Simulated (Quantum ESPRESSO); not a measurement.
How far to go with the k-point mesh: Ni (Fm-3m, 1 atom in the cell)

```xyz
1
Lattice="0.0000 1.7547 1.7547 1.7547 0.0000 1.7547 1.7547 1.7547 0.0000" Properties=species:S:1:pos:R:3 pbc="T T T"
Ni     0.0000     0.0000     0.0000
```
Moments meant for the start (each program seeds them in its own way; μB, in the order of the atoms Ni): 1.0.

Method: PBE, PSlibrary PAW (PBE) pseudopotentials (plane waves; Quantum ESPRESSO).

Base settings: ecutwfc = 50 Ry; ecutrho = 300 Ry; occupations = smearing; smearing = gauss; degauss = 0.0073499 Ry; nspin = 2; potentials = {Ni: Ni.pbe-n-kjpaw_psl.1.0.0.UPF}; K_POINTS = automatic 16 16 16 0 0 0; conv_thr = 1e-10 Ry; mixing_beta = 0.3.

Only quantities that move along the ladder and can be compared are tabulated.

All runs are ferromagnetic. The size of the moment itself depends on the k-point mesh, so its changes between rows are part of the convergence error.

The count of work is k-points × plane waves × bands × iterations; it is no time. 

The starting cell has typed, rounded lattice constants, without a prior relaxation at this level. Its lattice was rescaled by up to half a per cent. With one magnetic atom in the cell only a parallel order is possible.

Steps (K_POINTS): automatic 3 3 3 0 0 0; automatic 4 4 4 0 0 0; automatic 5 5 5 0 0 0; automatic 7 7 7 0 0 0; automatic 9 9 9 0 0 0; automatic 11 11 11 0 0 0; automatic 14 14 14 0 0 0; automatic 16 16 16 0 0 0; automatic 17 17 17 0 0 0; automatic 21 21 21 0 0 0; automatic 25 25 25 0 0 0; automatic 28 28 28 0 0 0; automatic 35 35 35 0 0 0.

**Question.** What is the coarsest K_POINTS that holds the net moment within 0.02 μB/atom of the last step, with all finer ones?

**Answer.** automatic 21 21 21 0 0 0, at 0.27 of the last step's count of work; the step before is off by 0.030 μB/atom.

**Question.** What is the coarsest K_POINTS that holds the pressure within 1 GPa of the last step, with all finer ones?

**Answer.** automatic 7 7 7 0 0 0, at 0.024 of the last step's count of work; the step before is off by 4.0 GPa.

**Question.** What is the coarsest K_POINTS that holds the free energy within 5 meV/atom of the last step, with all finer ones?

**Answer.** automatic 9 9 9 0 0 0, at 0.036 of the last step's count of work; the step before is off by 9.5 meV/atom.

| K_POINTS | free energy less the last step's (meV/atom) | pressure (GPa) | net moment (μB/atom) | count of work / last |
|---|---|---|---|---|
| automatic 3 3 3 0 0 0 | 97.68 | 8.72 | 1.110 | 0.0044 |
| automatic 4 4 4 0 0 0 | -77.17 | -2.20 | 0.590 | 0.0070 |
| automatic 5 5 5 0 0 0 | 67.57 | 5.01 | 0.960 | 0.0079 |
| automatic 7 7 7 0 0 0 | 9.49 | 1.56 | 0.670 | 0.024 |
| automatic 9 9 9 0 0 0 | -4.61 | 0.18 | 0.510 | 0.036 |
| automatic 11 11 11 0 0 0 | -0.57 | 0.62 | 0.580 | 0.049 |
| automatic 14 14 14 0 0 0 | 3.08 | 0.94 | 0.610 | 0.100 |
| automatic 16 16 16 0 0 0 | 0.15 | 0.82 | 0.600 | 0.14 |
| automatic 17 17 17 0 0 0 | 0.24 | 1.23 | 0.670 | 0.14 |
| automatic 21 21 21 0 0 0 | 0.41 | 1.00 | 0.630 | 0.27 |
| automatic 25 25 25 0 0 0 | -0.17 | 0.99 | 0.630 | 0.44 |
| automatic 28 28 28 0 0 0 | 0.13 | 1.01 | 0.640 | 0.55 |
| automatic 35 35 35 0 0 0 | 0.00 | 1.02 | 0.640 | 1.0 |
